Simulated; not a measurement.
The starting structures come from a database of crystals and need not be the phases stable at ambient conditions.

 Where the default PAW files enter, the runs use the earlier of the program's two default sets.

Tunnelling through a barrier is set by its complex band structure: the current falls as exp(−2κd) with the smallest κ.

Input:

```
CELL_PARAMETERS angstrom
      4.03320     0.00000     0.00000
      0.00000     9.73103    -0.15583
      2.01660    -0.65360     7.00776
ATOMIC_POSITIONS crystal
  Te 0.97306 0.28452 0.05389
  Te 0.02694 0.71548 0.94611
  Te 0.21829 0.34131 0.56342
  Te 0.78171 0.65869 0.43658
  Te 0.62189 0.03978 0.75621
  Te 0.37811 0.96022 0.24379
  As 0.38625 0.44831 0.22751
  As 0.61375 0.55169 0.77249
  As 0.80035 0.14112 0.39930
  As 0.19965 0.85888 0.60070
```

Space group of this cell: C2/m. The cell was relaxed by PBE-D3(BJ); by r2SCAN its mean pressure is 1.9 GPa.

Transport runs along the normal of the first two printed cell vectors.

The gap is the functional's own, uncorrected, and κ follows it; spin-orbit coupling is left out. Mid-gap values are interpolated between the computed energies.

Q: Compute, with r2SCAN, the band gap and the smallest decay constant κ at mid-gap.

A: Gap 0.27 eV on a 8×4×8 mesh. This is an upper bound: between the mesh points, states still conduct 0.025 eV above the mesh's valence top. At the middle of the mesh's gap, κ = 0.057 1/Å. At the nearest computed energy, the slowest states at (0.000, 0.250) of the in-plane reciprocal vectors and at the zone centre decay almost equally fast (0.0592 and 0.0595 1/Å).
